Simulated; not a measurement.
# KTaO3: biaxial strain −3.00 %, plane normal [001], relaxed out of plane

Take KTaO3 in the cubic perovskite structure (space group Pm-3m, No. 221; a = 3.952 Å) as the base. Axes: x, y, z lie along the cube axes.

One thing is altered: compressive biaxial strain of 3.00 % in the plane normal to [001], as in epitaxy on a mismatched substrate; the out-of-plane cell vector relaxes, while symmetry holds the atoms on their centrosymmetric sites.

The values are results of LDA/PAW, scalar-relativistic without spin-orbit coupling, not measurements. Settings: 8×8×8 k-points, 0.05 eV Fermi–Dirac smearing.

```csv
quantity,base,changed,shift
volume per atom,12.34 Å³,11.74 Å³,-0.60 Å³
space group,Pm-3m (No. 221),P4/mmm (No. 123),–
shortest interatomic distance,197.6 pm,191.7 pm,-5.9 pm
energy relative to the base (free energy F),0 meV/atom,+42 meV/atom,+42 meV/atom
"pressure (mean of the normal stresses, compression positive)",-0.01 GPa,13.00 GPa,+13.01 GPa
band gap,2.13 eV,2.18 eV,+0.05 eV
gap character,–,"indirect, A → Γ",–
out-of-plane strain,–,+1.08 %,–
ratio −ε⊥/ε∥,–,0.36,–
```

Spin-orbit coupling, missing from the scalar runs, can matter with Ta. Stability against distortions was not tested; compressive strain favours a polar shift of the ions along z, which is excluded here and would change the out-of-plane strain and the gap. Labels are those of the standard path for the cell's own space group.
